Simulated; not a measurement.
## KBr: response to strain

The parent structure is KBr in the rock salt structure (space group Fm-3m, No. 225; a = 6.705 Å). Axes: x, y, z lie along the cube axes.

Strains are applied to the cell and any free atomic positions relax; under biaxial strain the out-of-plane vector relaxes too.

Calculations: PBE (PAW, without spin-orbit coupling).

Notes on the quantities. energy relative to the base: free energy F.

| case | out-of-plane strain | energy relative to the base | band gap |
|---|---|---|---|
| base | – | 0 meV/atom | 4.31 eV |
| biaxial strain −1.67 %, plane normal [111], relaxed out of plane | +1.61 % | +1.4 meV/atom | 4.33 eV |
| biaxial strain −1.25 %, plane normal [111], relaxed out of plane | +1.21 % | +0.8 meV/atom | 4.32 eV |
| biaxial strain −0.83 %, plane normal [111], relaxed out of plane | +0.81 % | +0.3 meV/atom | 4.32 eV |
| biaxial strain +0.42 %, plane normal [111], relaxed out of plane | -0.41 % | +0.1 meV/atom | 4.29 eV |
| biaxial strain +0.83 %, plane normal [111], relaxed out of plane | -0.81 % | +0.3 meV/atom | 4.27 eV |
| biaxial strain +1.25 %, plane normal [111], relaxed out of plane | -1.23 % | +0.7 meV/atom | 4.24 eV |
| biaxial strain +1.67 %, plane normal [111], relaxed out of plane | -1.65 % | +1.3 meV/atom | 4.22 eV |
| biaxial strain +2.08 %, plane normal [111], relaxed out of plane | [?] | [?] | [?] |
| biaxial strain +2.50 %, plane normal [111], relaxed out of plane | -2.49 % | +2.9 meV/atom | 4.18 eV |

Problem. Fill in the withheld entries from the trend.

Solution. 
- biaxial strain +2.08 %, plane normal [111], relaxed out of plane, out-of-plane strain: -2.07 %
- biaxial strain +2.08 %, plane normal [111], relaxed out of plane, energy relative to the base: +2.0 meV/atom
- biaxial strain +2.08 %, plane normal [111], relaxed out of plane, band gap: 4.20 eV

Whether these cells are dynamically stable was not tested.
